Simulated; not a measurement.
The parent structure is Be in the hcp (Mg type) structure (space group P6_3/mmc, No. 194; relaxed with 0.1 eV smearing).

```
Be
1.0
    2.26274     0.00000     0.00000
   -1.13137     1.95959     0.00000
    0.00000     0.00000     3.56641
Be
2
Direct
  0.66667   0.33333   0.75000
  0.33333   0.66667   0.25000
```

Cartesian axes are those of the cell as printed.

Calculations: Kohn–Sham DFT with the PBE functional, run with PAW and 420 eV plane waves, no spin-orbit coupling.

For the base:

| Property | Value |
|---|---|
| Shortest interatomic distance | 4.177 bohr |
| Pressure | 0.0 GPa |

One thing is altered: tensor shear ε_xz = +0.57 % (engineering shear γ = 0.0114); the atoms relax in the strained cell.

Question: How does this affect the shortest interatomic distance, energy relative to the base and pressure?

Answer: The shortest interatomic distance falls by 0.0196 bohr to 4.158 bohr; the energy goes up by 0.5 meV/atom; the pressure (mean of the normal stresses, compression positive) remains 0.0 GPa.

Stability against distortions was not tested.
